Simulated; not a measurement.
Consider the following.

```
CELL_PARAMETERS angstrom
      3.88167    -0.00193    -0.03088
     -0.00193     3.84924    -0.06524
     -0.03408    -0.07200     4.27544
ATOMIC_POSITIONS crystal
  Ti 0.49794 0.49717 0.46610
  Pb 0.99300 0.98565 0.00771
  O  0.50272 0.50548 0.87788
  O  0.50449 0.00309 0.37567
  O  0.00184 0.50862 0.37863
```

No spin polarisation.

Calculations: unnamed code, PBEsol, PAW, cutoff 420 eV, no SOC. Γ-centred 9×9×8 mesh, Fermi–Dirac width 0.05 eV.

**Question.** Predict the smallest direct gap, hole mass, gap character and pressure.

**Answer.** The smallest direct gap comes out as 2.41 eV, the hole mass is 0.65 mₑ along x, 0.28 mₑ along y, 1.0 mₑ along z (at X) and the gap character is indirect, Y → Γ. The pressure (mean of the normal stresses, compression positive) is -3.3 kbar.

With Pb present, leaving out spin-orbit coupling can change the band edges. The cells carry an imposed strain or load. Effective masses come from finite differences of ±0.01 Å⁻¹. Whether these cells are dynamically stable was not tested. The final runs are not spin-polarised. The cell was made from PbTiO₃ (space group P4mm, No. 99) by this change: strain tensor (xx, yy, zz, yz, xz, xy) = (+0.55, −0.29, +0.36, −1.69, −0.80, −0.05) %.
